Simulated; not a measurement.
We consider antifluorite Na2O, described by r²SCANh (plane waves, PAW).

Run with plane-wave cutoff 520 eV, 8×8×8 k mesh, Fermi–Dirac smearing 0.01 eV, scalar-relativistic PAW data made under PBE.

Cell (measured lattice):

Na₂O has the cubic space group Fm-3m (No. 225), the anti-fluorite structure, Pearson symbol cF12. Conventional cell: a = b = c = 5.5500 Å, α = β = γ = 90.00°. Na on 8c has 4 O at 2.403 Å (tetrahedral). O on 4a has 8 Na at 2.403 Å (cubic). (Neighbours: up to the widest gap in distance over summed covalent radii, below 1.35, at either atom; cation-cation and far metal-metal contacts left out.)
(The calculation used a cell of 3 atoms; values per cell refer to that cell.)

Q: What does this level give for the band gap?

A: 
- band gap: 3.25 eV (on the SCF k mesh)

Note: cell and atoms aren't relaxed at this level (pressure -1.9 GPa).

Static lattice: no zero-point or thermal effects.

It cost roughly 60 core-seconds of CPU time.
